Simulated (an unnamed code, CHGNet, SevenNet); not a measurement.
LaWN3 (R3c, No. 161, 10 atoms in the primitive cell; a and c are those of the hexagonal cell, three times as large; start mp-989524): properties by level of theory

```tsv
level (code)	lattice constant a (Å)	c axis length (Å)
CHGNet 0.3.0	___	14.037
SevenNet-0	5.709	13.955
LDA (unnamed code)	5.614	13.618
PBEsol (unnamed code)	___	13.729
```

Question: Complete the blanks.

Answer: 
- CHGNet 0.3.0, lattice constant a (Å): 5.688
- PBEsol (unnamed code), lattice constant a (Å): 5.648

Caveats: the relaxation could not lower the start's symmetry, so the cell can be a saddle point above a distorted one (CHGNet 0.3.0, SevenNet-0). The unnamed code's density-functional and Hartree–Fock values are scalar-relativistic unless marked +SOC, with PAW data made under PBE.

A start named mp-… is a Materials Project structure, which need not be a measured phase.
